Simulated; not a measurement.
# MgSe under a change: uniaxial strain ε_zz = +3.00 %

The reference is MgSe in the rock salt structure (space group Fm-3m, No. 225; a = 5.472 Å). Axes: x, y, z lie along the cube axes.

The change: uniaxial strain ε_zz = +3.00 %, all other strain components held at zero, atoms relaxed at fixed cell.

Calculations: r2SCAN (PAW, spin-orbit coupling left out). k-mesh 10×10×10 (Γ-centred); smearing 0.05 eV (Fermi–Dirac).

```tsv
quantity	base	changed	shift
volume per atom	20.48 Å³	21.10 Å³	+0.615 Å³
shortest interatomic distance	2.736 Å	2.736 Å	0.000 Å
energy relative to the base (free energy F)	0 meV/atom	+6.4 meV/atom	+6.4 meV/atom
pressure (mean of the normal stresses, compression positive)	-0.01 GPa	-1.74 GPa	-1.73 GPa
band gap	2.48 eV	2.30 eV	-0.18 eV
gap character	–	indirect, Γ → X	–
smallest direct gap	3.44 eV	3.14 eV	-0.30 eV
electron mass	0.48 mₑ along k, 0.25 mₑ across (at X)	0.46 mₑ along k, 0.26 mₑ across (at X)	–
valence-band top at Γ (three highest levels, from the VBM)	0.00, 0.00, 0.00 eV	0.00, -0.14, -0.14 eV	–
valley order (the lowest conduction-band minima on the path, energy above the VBM, named in the base's zone)	X along ⟨100⟩ 2.48 eV; Γ 3.44 eV	X along [100] 2.30 eV; X along [001] 2.44 eV; Γ 3.14 eV	–
stress (xx, yy, zz, yz, xz, xy; compression positive)	–	(-1.05, -1.05, -3.14, 0.00, 0.00, 0.00) GPa	–
```

Final structure:

```
CELL_PARAMETERS angstrom
      0.00000     2.73618     2.81827
      2.73618     0.00000     2.81827
      2.73618     2.73618     0.00000
ATOMIC_POSITIONS crystal
  Mg 0.00000 0.00000 0.00000
  Se 0.50000 0.50000 0.50000
```

Masses are band curvatures over ±0.01 Å⁻¹ around the edge. Along k means along the line from Γ to the band edge. No phonon test of stability was made. k-point labels follow each cell's own Brillouin zone.
